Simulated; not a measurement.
# Cl on the 1x1 (100) surface of rock-salt MgO (cut with top plane Mg + O), one in a 2x2 cell, started at the site 'bridge Mg-O (span 2.1 Å)'

Host crystal: rock-salt MgO, with a band gap (PBE, scalar-relativistic without spin-orbit coupling).

These are PBE (plane waves to 420 eV, PAW) values and carry that method's errors.

Set-up: 33 atoms, 6.4 Å thick at the start under the adsorbate (thin: gaps and levels are the slab's own); mesh 3x3x1; 0.01 eV smearing; dipole correction on; 16 atoms held, the rest relaxed; symmetry of the start imposed; spin-polarised, ending with about 1.0 μB a cell; orders that need a larger cell were not tried, no spin-orbit, no U, no dispersion correction. At the end it sits between an O and a Mg atom, closer to the O. In PBE it is, or lies within 0.03 eV of, the lowest of the starts that converged.

```
Quantity                                                                                                                 Result
--------------------------------------------------------------------------------------  ---------------------------------------
adsorption energy against ½ Cl2(g)                                                                                      0.16 eV
change of the step from the bottom to the top vacuum level, against the clean slab                                      1.61 eV
energy released by relaxation                                                                                           0.24 eV
height of the binding atom over the mean of the host atoms within 0.3 Å of the top one                                  2.247 Å
magnetic moment of the cell                                                                                             1.00 μB
nearest host atoms of the binding atom                                                  O at 2.42 Å, Mg at 2.62 Å, Mg at 3.18 Å
largest move of a host atom                                                                                              0.12 Å
cost                                                                                              around 7 core-minutes (rough)
```

A negative adsorption energy means that the adsorbate is more stable on the surface than in its reference.
